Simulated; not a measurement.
Consider AlSb in the zinc blende structure (space group F-43m, No. 216; a = 6.157 Å).

Modification: cell and atoms relaxed at a pressure of 7.5 GPa.

Levels (PAW): PBEsol (420 eV, without spin-orbit coupling); HSE06+SOC (420 eV, with spin-orbit coupling).

The geometry is relaxed with PBEsol.

- PBEsol band gap = 0.93 eV
- PBEsol valence-band top at Γ = 0.00, 0.00, 0.00 eV

With HSE06+SOC at the same geometry, the band gap rises by 0.40 eV (0.93 eV → 1.33 eV); the valence-band top at Γ (three highest Kramers pairs, from the VBM) becomes 0.00, 0.00, -0.76 eV (PBEsol: 0.00, 0.00, 0.00 eV). The threefold valence maximum splits by Δso ≈ 0.76 eV.

Single points use the geometry relaxed with PBEsol. HSE06 gaps are upper bounds (no full band path). The spin-orbit shifts are approximate. With Sb present, leaving out spin-orbit coupling can change the band edges. Load acts through the strain it causes; cell and atoms are relaxed under it. No phonon test of stability was made. Tetrahedral semiconductors of this kind turn to denser phases somewhere between about 1 and 50 GPa; those were not computed, so compressed cells here can lie past the real transition.
